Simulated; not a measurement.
Start from Zr in the hcp (Mg type) structure (space group P6_3/mmc, No. 194; a = 3.231 Å, c = 5.179 Å; relaxed with 0.1 eV smearing). Axes: x lies along a and z along c of the hexagonal cell.

Calculations: Kohn–Sham DFT with the PBE functional, run with PAW and 420 eV plane waves, no spin-orbit coupling, earlier PAW set.

It is then changed as follows: tensor shear ε_xy = +3.14 % (engineering shear γ = 0.0628), atoms relaxed at fixed cell.

Q: Predict the stress tensor and what it implies for the stiffness.

A: Stress of the strained cell less that of the base (GPa, compression positive):
```
   -0.1    -2.0     0.0
   -2.0     0.4     0.0
    0.0     0.0    -0.4
```

Then −Δσ/γ with γ = 2ε = 0.0628 gives secant stiffness values (nonlinear terms included at this strain): C66 ≈ 31 GPa.

As a check, the harmonic strain energy −½ V₀ Δσ:ε is 9.0 meV/atom; the computed energy rise is 9.1 meV/atom.

Stability against distortions was not tested. All final runs are without spin polarisation.
